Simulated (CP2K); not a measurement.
Input and output of a self-consistent single point for CaS (Fm-3m, 2 atoms in the cell) (CP2K).

Computed with LDA (Pade form), GPW, DZVP-MOLOPT-SR-GTH basis, GTH-PADE potentials (GTH_POTENTIALS) in CP2K.

```yaml
crystal:
  lattice:
    - [4.03387, 0.00000, 0.00000]
    - [2.01693, 3.49343, 0.00000]
    - [2.01693, 1.16448, 3.29364]
  atoms:
    - { symbol: Ca, position: [0.00000, 0.00000, 0.00000] }
    - { symbol: S, position: [0.50000, 0.50000, 0.50000] }
```

Reference input (self-consistent single point, DFT PBEsol, GPW, DZVP-MOLOPT-SR-GTH basis, GTH-PBE potentials (GTH_POTENTIALS)): CUTOFF = 500 Ry; REL_CUTOFF = 40 Ry; KPOINTS/SCHEME = MONKHORST-PACK 8 8 8; GAMMA_CENTERED = T; XC_FUNCTIONAL = PBE:PBESOL; Ca/BASIS_SET = DZVP-MOLOPT-SR-GTH; Ca/POTENTIAL = GTH-PBE-q10; S/BASIS_SET = DZVP-MOLOPT-SR-GTH; S/POTENTIAL = GTH-PBE-q6; METHOD = GPW; EPS_DEFAULT = 1e-11; NGRIDS = 5. This run's input differs from it in these lines:

```diff
@@ -39,6 +39,3 @@
     &XC
-      &XC_FUNCTIONAL
-        &PBE
-          PARAMETRIZATION PBESOL
-        &END PBE
+      &XC_FUNCTIONAL PADE
       &END XC_FUNCTIONAL
@@ -74,3 +71,3 @@
       BASIS_SET DZVP-MOLOPT-SR-GTH
-      POTENTIAL GTH-PBE-q10
+      POTENTIAL GTH-PADE-q10
     &END KIND
@@ -78,3 +75,3 @@
       BASIS_SET DZVP-MOLOPT-SR-GTH
-      POTENTIAL GTH-PBE-q6
+      POTENTIAL GTH-PADE-q6
     &END KIND
```

Output, abridged:

```
 SCF WAVEFUNCTION OPTIMIZATION

  Step     Update method      Time    Convergence         Total energy    Change
     1 NoMix/Diag. 0.30E+00      -     1.90725131       -47.2597848698 -4.73E+01
     2 Broy./Diag. 0.30E+00      -     0.04541718       -46.8919787920  3.68E-01
     3 Broy./Diag. 0.30E+00      -     0.03493765       -47.0410993786 -1.49E-01
     4 Broy./Diag. 0.30E+00      -     0.00824771       -47.1222782465 -8.12E-02
     5 Broy./Diag. 0.30E+00      -     0.00097126       -47.1383738351 -1.61E-02
     6 Broy./Diag. 0.30E+00      -     0.00107781       -47.1268805051  1.15E-02
     7 Broy./Diag. 0.30E+00      -     0.00001233       -47.1231583442  3.72E-03
     8 Broy./Diag. 0.30E+00      -     0.00002542       -47.1234429447 -2.85E-04
     9 Broy./Diag. 0.30E+00      -     0.00000029       -47.1235275959 -8.47E-05
    10 Broy./Diag. 0.30E+00      -     0.00000023       -47.1235248609  2.74E-06
    11 Broy./Diag. 0.30E+00      -     3.2340E-09       -47.1235252322 -3.71E-07
  *** SCF run converged in    11 steps ***

  Overlap energy of the core charge distribution:               0.00000000000000
  Self energy of the core charge distribution:                -96.51155147135613
  Core Hamiltonian energy:                                     22.21649674450570
  Hartree energy:                                              34.48994457988820
  Exchange-correlation energy:                                 -7.31841508521629

  Total energy:                                               -47.12352523217852

 ENERGY| Total FORCE_EVAL ( QS ) energy [hartree]            -47.123525202100559

 FORCES| Atomic forces [hartree/bohr]
 FORCES|   Atom     x               y               z               |f|
 FORCES|      1  3.80770987E-15 -2.55044741E-15 -3.78928950E-15   5.94660839E-15
   [... lines left out ...]

 STRESS| Analytical stress tensor [bar]
 STRESS|                        x                   y                   z
 STRESS|      x       -3.47478603986E+04  -8.10224213706E-02  -5.72915497970E-02
 STRESS|      y       -8.10224213706E-02  -3.47479440629E+04  -6.41986276873E-02
 STRESS|      z       -5.72915497970E-02  -6.41986276873E-02  -3.47477976044E+04
 STRESS| 1/3 Trace                                            -3.47478673553E+04
```

The run converged in 11 iterations. Against the reference run the pressure goes from -1.07 to -3.47 GPa and the gap on the mesh goes from 2.346 to 2.249 eV.

The starting cell comes from a database of computed structures (which also holds hypothetical and non-ambient phases and stackings), without a prior relaxation at this level. Values carry the incompleteness of an atom-centred basis. With a pressure of about -3 GPa the cell is away from its equilibrium volume at this level.
